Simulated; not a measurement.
**A series of runs on ZnAl₂O₄ (Fd-3m, 14 atoms in the cell)**

```xyz
14
Lattice="0.0000 3.9783 3.9783 3.9783 0.0000 3.9783 3.9783 3.9783 0.0000" Properties=species:S:1:pos:R:3 pbc="T T T"
Al     2.9837     4.9728     2.9837
Al     4.9728     2.9837     2.9837
Al     2.9837     2.9837     4.9728
Al     4.9728     4.9728     4.9728
Zn     0.0000     0.0000     0.0000
Zn     1.9891     1.9891     1.9891
O      4.8614     3.0951     4.8614
O      6.8506     5.0842     5.0842
O      4.8614     4.8614     3.0951
O      5.0842     6.8506     5.0842
O      3.0951     3.0951     3.0951
O      6.8506     6.8506     6.8506
O      3.0951     4.8614     4.8614
O      5.0842     5.0842     6.8506
```

Base run A: PBE, PAW files, self-consistent single point.

Its settings: kpoints.mp_grid.grid = 7 7 7; hamiltonian.xc = pbe; hamiltonian.pseudopotentials = {kind: paw} (the program's default PAW files); scf.occupations.method = gaussian; scf.occupations.width = 0.02 eV.

The starting cell has typed, rounded lattice constants, without a prior relaxation at this level. Its lattice was rescaled by a random factor within 2.5 % of one. In the base run, with a pressure of about 18 GPa the cell is away from its equilibrium volume at this level. The program's pressure includes its estimate of the finite-basis (Pulay) stress.

A dash stands where there is no value to compare (another energy zero or no entropy term, no result, no spin, no clean gap, or a mesh too coarse for one). 

Runs:
- B: hamiltonian.hubbard.sites: default → [{species: Zn, l: d, u_eff: 1.0}] eV; hamiltonian.hubbard.projectors: default → ortho-atomic [PBE+U]
- C: hamiltonian.hubbard.sites: default → [{species: Zn, l: d, u_eff: 2.0}] eV; hamiltonian.hubbard.projectors: default → ortho-atomic [PBE+U]
- D: hamiltonian.hubbard.sites: default → [{species: Zn, l: d, u_eff: 3.0}] eV; hamiltonian.hubbard.projectors: default → ortho-atomic [PBE+U]
- E: hamiltonian.hubbard.sites: default → [{species: Zn, l: d, u_eff: 4.0}] eV; hamiltonian.hubbard.projectors: default → ortho-atomic [PBE+U]
- F: hamiltonian.hubbard.sites: default → [{species: Zn, l: d, u_eff: 5.0}] eV; hamiltonian.hubbard.projectors: default → ortho-atomic [PBE+U]
- G: hamiltonian.hubbard.sites: default → [{species: Zn, l: d, u_eff: 6.0}] eV; hamiltonian.hubbard.projectors: default → ortho-atomic [PBE+U]
- H: hamiltonian.hubbard.sites: default → [{species: Zn, l: d, u_eff: 7.0}] eV; hamiltonian.hubbard.projectors: default → ortho-atomic [PBE+U]
- I: hamiltonian.hubbard.sites: default → [{species: Zn, l: d, u_eff: 8.0}] eV; hamiltonian.hubbard.projectors: default → ortho-atomic [PBE+U]

| run | pressure (GPa) | largest force (eV/Å) | gap on the mesh (eV) | Hubbard energy (eV/atom) |
|---|---|---|---|---|
| A | 18.06 | 0.204 | 4.447 | – |
| B | 18.14 | 0.193 | 4.505 | 0.002 |
| C | 18.21 | 0.183 | 4.553 | 0.003 |
| D | 18.28 | 0.173 | 4.593 | 0.004 |
| E | 18.35 | 0.163 | 4.628 | 0.005 |
| F | 18.41 | 0.154 | 4.657 | 0.006 |
| G | 18.48 | 0.145 | 4.683 | 0.007 |
| H | 18.54 | 0.137 | 4.705 | 0.008 |
| I | 18.60 | 0.128 | 4.725 | 0.009 |

Run F against A: The pressure goes from 18.06 to 18.41 GPa, the largest force goes from 0.204 to 0.154 eV/Å and the gap on the mesh goes from 4.447 to 4.657 eV.

Run C against A: The pressure goes from 18.06 to 18.21 GPa, the largest force goes from 0.204 to 0.183 eV/Å and the gap on the mesh goes from 4.447 to 4.553 eV.

Run H against A: The pressure goes from 18.06 to 18.54 GPa, the largest force goes from 0.204 to 0.137 eV/Å and the gap on the mesh goes from 4.447 to 4.705 eV.

Keys are those of the program.
